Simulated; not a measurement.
Subject: the energy of the reaction as written. Reaction: 1/8 cell B + 7/8 cell C → cell A. Negative: the products are lower in energy.

Cell A: a layer of C (graphite, P6₃/mmc), 9 atoms, hexagonal cell of 4.93 Å (21.0 Å²), symmetry Cmm2, 1.5 Å thick under 16 Å of vacuum, in-plane vectors held at the crystal's; planes from bottom to top: C8 | N, its two faces unlike (dipole correction applied); added, foreign or displaced atoms, above the top plane: N bound to 2 C at 1.47 Å; spin state with PBE: net moment 0.8 μB a cell, k-point mesh 7×7×1.
```
CELL_PARAMETERS angstrom
      4.92992     0.00000     0.00000
     -2.46496     4.26944     0.00000
      0.00000     0.00000    17.09268
ATOMIC_POSITIONS crystal
  C  0.99138 0.99569 0.47553
  C  0.34195 0.17098 0.47553
  C  0.99896 0.49948 0.46394
  C  0.33438 0.66719 0.46394
  C  0.50471 0.99845 0.46192
  C  0.82862 0.16822 0.46192
  C  0.50471 0.50626 0.46192
  C  0.82862 0.66041 0.46192
  N  0.16667 0.08333 0.54963
```

Cell B: a layer of C (graphite, P6₃/mmc), 51 atoms, hexagonal cell of 12.32 Å (131.6 Å²), symmetry Cmm2, 1.8 Å thick under 15 Å of vacuum, in-plane vectors held at the crystal's; planes from bottom to top: C50 | N, its two faces unlike (dipole correction applied); added, foreign or displaced atoms, above the top plane: N bound to 2 C at 1.46 Å; spin state with PBE: net moment 0.9 μB a cell, k-point mesh 2×2×1.
```xyz
51
Lattice="12.3248 0.0000 0.0000 -6.1624 10.6736 0.0000 0.0000 0.0000 17.0927" Properties=species:S:1:pos:R:3 pbc="T T T"
C     -0.0060    -0.0033     7.9217
C      1.2247     0.7063     7.9991
C     -1.2344     2.1325     7.9936
C      0.0000     2.8358     8.1103
C     -2.4653     4.2703     7.9633
C     -1.2344     4.9832     7.9936
C     -3.6974     6.4058     7.9149
C     -2.4669     7.1183     7.9034
C     -4.9307     8.5391     7.8921
C     -3.6974     9.2547     7.9101
C      2.4650    -0.0051     7.9773
C      3.7052     0.7063     7.9991
C      1.2012     2.1071     8.1493
C      2.4650     2.7820     8.4510
C      0.0000     4.2799     8.1103
C      1.2012     5.0086     8.1493
C     -1.2343     6.4053     7.9356
C     -0.0060     7.1190     7.9217
C     -2.4642     8.5391     7.8921
C     -1.2316     9.2493     7.8868
C      4.9359    -0.0033     7.9217
C      6.1642     0.7104     7.9356
C      3.7288     2.1071     8.1493
C      4.9299     2.8358     8.1103
C      2.4650     4.3338     8.4510
C      3.7288     5.0086     8.1493
C      1.2247     6.4094     7.9991
C      2.4650     7.1208     7.9773
C     -0.0008     8.5400     7.8868
C      1.2317     9.2503     7.8921
C      7.3969    -0.0025     7.9034
C      8.6274     0.7099     7.9149
C      6.1643     2.1325     7.9936
C      7.3952     2.8454     7.9633
C      4.9299     4.2799     8.1103
C      6.1643     4.9832     7.9936
C      3.7052     6.4094     7.9991
C      4.9359     7.1190     7.9217
C      2.4650     8.5346     7.9101
C      3.6982     9.2503     7.8921
C      9.8579    -0.0025     7.9034
C     11.0905     0.7104     7.9356
C      8.6274     2.1341     7.9378
C      9.8595     2.8454     7.9633
C      7.3952     4.2703     7.9633
C      8.6274     4.9817     7.9378
C      6.1642     6.4053     7.9356
C      7.3969     7.1183     7.9034
C      4.9308     8.5400     7.8868
C      6.1616     9.2493     7.8868
N      2.4650     3.5579     9.6890
```

Cell C: a layer of C (graphite, P6₃/mmc), 3 atoms, hexagonal cell of 2.46 Å (5.3 Å²), symmetry Cmm2, 1.3 Å thick under 16 Å of vacuum, in-plane vectors held at the crystal's; planes from bottom to top: C2 | N, its two faces unlike (dipole correction applied); added, foreign or displaced atoms, above the top plane: N bound to 2 C at 1.47 Å; spin state with PBE: no moments, k-point mesh 14×14×1.
```xyz
3
Lattice="2.4650 0.0000 0.0000 -1.2325 2.1347 0.0000 0.0000 0.0000 17.0927" Properties=species:S:1:pos:R:3 pbc="T T T"
C      0.0098     0.0057     7.9338
C      1.2227     0.7059     7.9338
N      0.6162     0.3558     9.2251
```

Computed with an electronic-structure code (plane waves, PAW), its PAW set soft_1, cutoff 420 eV, 500 eV for r2SCAN. The structures are at rest with PBE+D3(BJ), within the held lattices; other levels are single points on them. Neutral cells; Fermi-Dirac smearing of at most 0.05 eV in the solids, energies taken to zero width. The lattices are those relaxed with PBE+D3(BJ), so at other levels the solids can be strained, which adds to the spread. Larger cells are relaxed from a start prepared with the learned potential CHGNet till forces fall under 0.03 eV/Å, which some starts already meet. A dispersion term (D3(BJ), or D4 for r2SCAN) was computed beside these levels and is taken off wherever the name lacks it. No zero-point or thermal terms. Cells are local rest points, mostly with their start's symmetry. No search over spin orders was made beyond those shown. Values are for these cell sizes. The cells' k-point meshes differ in density, so the last digit is unsettled. Cell A has symmetry Cmm2 and got no random move, so less symmetric positions, which may lie lower, weren't tried. Cell B has symmetry Cmm2 and got no random move, so less symmetric positions, which may lie lower, weren't tried. Cell C has symmetry Cmm2 and got no random move, so less symmetric positions, which may lie lower, weren't tried.

Levels: PBE, PBE+D3(BJ), LDA, PBEsol, r2SCAN, r2SCAN+D4.

### Question
Do the levels agree on the sign?

### Answer
too close to call: PBE (-0.02), PBE+D3(BJ) (0.00), PBEsol (0.09), r2SCAN (-0.07), r2SCAN+D4 (-0.07); uphill: LDA (0.20) (values in eV; within 0.10 eV of zero counts as too close to call). The levels span 0.27 eV, from r2SCAN (-0.07) to LDA (0.20).

The program is a code for electronic structure.
